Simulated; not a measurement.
Start from BaTiO3 (space group Amm2, No. 38; a = 3.9497 Å, b = 5.6571 Å, c = 5.6778 Å).

Now apply this change: hole doping at 2.0×10^21 cm⁻³ (0.127 per cell), with a uniform compensating background at fixed cell and a 300 K Fermi–Dirac width.

Method: PBEsol (PAW; 420 eV plane waves; no spin-orbit coupling).

Base, band edges from the VBM (valence, conduction): T 0.00, 4.40; Z -0.94, 2.51; R -0.05, 3.86; S -0.73, 2.36; Γ -0.31, 2.15; Y -0.19, 3.82; E₀ 0.00, 4.40; A₀ 0.00, 4.40; Σ₀ -0.19, 3.82; C₀ -0.19, 3.82 eV.

Q: Give the band edges at the high-symmetry points of the new zone, measured from its valence-band maximum.

A: 
```tsv
point	valence edge (eV)	conduction edge (eV)
Γ	-0.28	2.20
Y	-0.13	3.86
C₀	-0.13	3.86
Σ₀	-0.13	3.86
Z	-0.87	2.56
A₀	0.00	4.45
E₀	0.00	4.45
T	0.00	4.45
S	-0.71	2.40
R	-0.05	3.90
```

The gap is 2.20 eV, indirect, A₀ → Γ.

Carriers are added with a uniform compensating background; total energy and stress of such cells depend on the potential's zero and are not compared; many-body gap narrowing is missing at this level. No phonon test of stability was made. The final runs are not spin-polarised. This is not the structure that BaTiO3 has at room temperature and ambient pressure.
